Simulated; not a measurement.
An input (Kohn–Sham DFT with the r2SCAN+rVV10 functional, run with PAW and 500 eV plane waves, no spin-orbit coupling):

Input:
```yaml
crystal:
  lattice:
    - [2.2544686077, -2.5812827218, 0]
    - [2.2544686077, 2.5812827218, 0]
    - [0, 0, 12.1442625442]
  atoms:
    - { symbol: Sn, position: [0.0703768354, 0.9296231646, 0.0004479744] }
    - { symbol: Sn, position: [0.9296231646, 0.0703768354, 0.5004479744] }
    - { symbol: Sn, position: [0.4302470034, 0.5697529966, 0.2287746507] }
    - { symbol: Sn, position: [0.5697529966, 0.4302470034, 0.7287746507] }
    - { symbol: O, position: [0.4712987845, 0.5287012155, 0.0537754889] }
    - { symbol: O, position: [0.5287012155, 0.4712987845, 0.5537754889] }
    - { symbol: O, position: [0.029366677, 0.970633323, 0.175461886] }
    - { symbol: O, position: [0.970633323, 0.029366677, 0.675461886] }
basis: { ecutwfc: 500, ecutrho_ratio: 4, xc_grid: 4, fft_grid_basis: typed }
kpoints: { mp_grid: { grid: [10, 10, 3] } }
hamiltonian:
  xc: r2scan
  dispersion: rvv10
  pseudopotentials: { kind: paw }
scf: { occupations: { method: fermi_dirac, width: 0.05 } }
relax: { f_tol: 0.01, max_steps: 60, cell: { stress_tol: 0.02, p_target: 0.3 } }
output: { forces: true, stress: true }
checkpoint: { write: state.ck, write_every: 1000 }
```

Task: Which symmetry and how many k-points will the program report, and about how many plane waves at Γ?

Result: Space group Cmc21 (ITA 36) with 4 operations, k-points 62 of 300, and 3597 plane waves at Γ. The space group is that found at a very tight distance tolerance; within 0.01 Å the cell is Cmce (No. 64).

Load acts through the strain it causes; cell and atoms are relaxed under it. Whether these cells are dynamically stable was not tested. The cell in the input is layered SnO already relaxed at zero pressure (from a start in space group Cmc2_1, No. 36); this run relaxes it again at a pressure of 0.3 GPa.
